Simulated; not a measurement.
# Step by step: formation energy of LaFeSiH (P4/nmm) from the elements

We look at the formation energy of LaFeSiH (P4/nmm) from the elements. Reaction: La (P6₃/mmc) + Si (diamond) + Fe (bcc) + 1/2 H2 (gas) → LaFeSiH (P4/nmm). A negative value means that the right-hand side lies lower. The value is per atom of the solid.

LaFeSiH (P4/nmm), 8 atoms in the cell; this is a structure built by hand that this text hasn't matched to a measured one; spin state with PBE: no moments. Conventional cell: a = 4.0446 Å, b = 4.0446 Å, c = 7.8522 Å, α = 90.00°, β = 90.00°, γ = 90.00°.

Fe (bcc, Im-3m), 1 atom in the cell; spin state with PBE: net moment 2.2 μB a cell.

The program with PAW potentials; structures come from PBE relaxations, nuclei static, no net charge. The program runs with its default PAW set. Other levels take these structures. The lattices are those relaxed with PBE, so at other levels the solids can be strained, which adds to the spread. A dispersion term (D3(BJ), or D4 for r2SCAN) was computed beside these levels and is taken off wherever the name lacks it. Spin-orbit coupling is left out. No search over spin orders was made beyond those shown.

Total energies of the cells in eV, at zero smearing width. They compare only within one column; the weights balance every element.

| cell | atoms | weight | PBE | RPBE |
|---|---|---|---|---|
| LaFeSiH (P4/nmm) | 8 | +2 | -22769.38311 | -22804.35523 |
| La (P6₃/mmc) | 4 | −1 | -25000.38286 | -25038.99707 |
| Si (diamond) | 2 | −2 | -1271.61962 | -1277.80405 |
| Fe (bcc) | 1 | −4 | -4480.48514 | -4485.26538 |
| H2 (gas) | 2 | −2 | -31.74439 | -32.07150 |

PBE: 2 × (-22769.38311) − (-25000.38286) − 2 × (-1271.61962) − 4 × (-4480.48514) − 2 × (-31.74439) = -9.715 eV; dividing by 16 atoms gives -0.61 eV/atom.

RPBE: 2 × (-22804.35523) − (-25038.99707) − 2 × (-1277.80405) − 4 × (-4485.26538) − 2 × (-32.07150) = -8.901 eV; dividing by 16 atoms gives -0.56 eV/atom.

What follows from the PBE value: A formula unit of LaFeSiH has 4 atoms, so it forms with -0.6072 × 4 = -2.429 eV, or -234.4 kJ/mol at 96.485 kJ/mol per eV.
